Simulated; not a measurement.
DFT, PBE, plane waves, the program's default PAW files: fcc Cu, atoms displaced (Cu32), 32 atoms. Basis and mesh were picked for this test and aren't claimed converged.

- cell: 7.23, 7.23, 7.23 Å; 90, 90, 90°
- distance to the nearest atom: 2.44 to 2.54 Å
- task: single point
- k mesh: 3×3×3
- kpoints.initial_grid: auto
- hamiltonian.xc: pbe
- kind of files: paw
- scf.occupations.method: fermi_dirac
- scf.occupations.width: 0.1 eV
- output.forces: true
- memory maximum (--max-ram): 200GiB
- accuracy: medium (default)
- basis.precision: auto (default)
- basis.xc_grid: 2 (default)
- scf.eigensolver.kind: auto (default)
- scf.mixing.algorithm: auto (default)
- scf.mixing.preconditioner: auto (default)
- scf.convergence.dr2_threshold: 3.77933e-07 (default)
- scf.lower_state_search: light (default)
- k-points after symmetry: 14
- bands at the start: 336
- electrons: 608
- plane waves at Γ: 7249
- cutoff (eV): 420
- FFT grid: 50×50×50
- symmetry operations: 1

Machine: one whole node, Arm Neoverse V2, 96 cores on 1 socket, no SMT, 1 L3 cache group; 94 cores' worth of CPU time may be used.

Run on 88 threads, it takes 7.4 s from launch to exit:

```bash
OMP_NUM_THREADS=88 DFT_TIMINGS=1 dft run --backend cpu --threads 88 --max-ram 200GiB --events-out run.ndjson --runs-dir run.runs --progress --plain run.yaml
```

From its output:

```
precision: basis.precision auto
Crystal: 32 atoms, lattice volume = 377.933 Å³
Basis set: ecut = 420 eV, 7249 PW (Γ), exchange–correlation on 100×100×100 points (8 copies of the dense FFT grid, shifted against one another)
Bands: 365, of which v1, the nominal top of the filled ones, is band 304 counted from 1 (303 counted from 0)
Symmetry: 1 space group operations
k-points: 1
Initial density: superposition of atomic densities (neutral atoms: chi_scale 0, normalization atom), corrected by the library's trained network
Initial wavefunctions: pseudopotential atomic-orbital guess
Eigensolver: davidson (1 slots, one band per worker (shared LLC: teams do not pay))
Memory: 3.71 GiB modelled of 181.82 GiB budget (scf loop, 2 %)
Memory: 2.77 GiB modelled of 181.82 GiB budget (cold-start seed, 2 %)
all-band conjugate gradients solve this SCF's bands
preconditioner: auto → Kerker
Bands: 336, of which v1, the nominal top of the filled ones, is band 304 counted from 1 (303 counted from 0)
k-points: 14 of 27 (time reversal used)
Initial density: read from a saved state, or passed on in memory by an earlier SCF of this step, an earlier step, the calling program or the single point that …
Eigensolver: davidson (14 slots)
Real-arithmetic eigensolve: used at k-points that are their own negatives
Memory: 14.59 GiB modelled of 181.82 GiB budget (scf loop, 8 %)
Memory: 3.81 GiB modelled of 181.82 GiB budget (cold-start seed, 2 %)
Memory: 5.28 GiB modelled of 181.82 GiB budget (energy derivatives, 3 %)
...
── phase timings ───────────────────────
phase                  total
diag                  6.097s
density               0.274s
forces                0.165s
complement_search     0.123s
potential             0.098s
mixing                0.073s
energy                0.006s
xc_out                0.004s
fermi                 0.004s
paw_out               0.003s
energy_assemble       0.002s
hubbard               0.000s
efg                   0.000s
work_function         0.000s
charged_cell          0.000s
Σ                     6.851s
```

Wall times, medians of two to five repeats, each run alone on the node (launch to exit). Processes are pinned to neighbouring cores unless said otherwise. Build: release build for Arm (Neoverse V2), one process with threads. Other compilers and libraries give other times. Scratch files lie in a memory file system.

### Question
Read the timing block: which change would cut the largest part, on the same cores and with the result kept within 1.0 meV/atom in energy, 10 meV/Å in forces (largest component)?

### Answer
The largest part is band solves (diag), 83 % of the time from launch to exit. The bands are solved on 14 k-points in 14 slots. One change that relieves it (others may too): going from kpoints.initial_grid = auto to kpoints.initial_grid = not set, the fastest among the values tried that keep the result: 7.4 s to 5.2 s (1.4× as fast). The largest move is in band solves (diag): 6.1 s to 4.4 s. SCF iterations go from 18 to 6; applications of H to a band go from 93076 to 67594. These two results differ by: energy under 0.001 meV/atom, forces (largest component) 0.028 meV/Å. Others tried: scf.initial_density.chi_scale = 0, scf.initial_density.normalization = cell, kpoints.initial_grid = not set (7.0 s); scf.initial_density.chi_scale = 0.1, kpoints.initial_grid = not set (7.0 s).

Keys are those of the program.
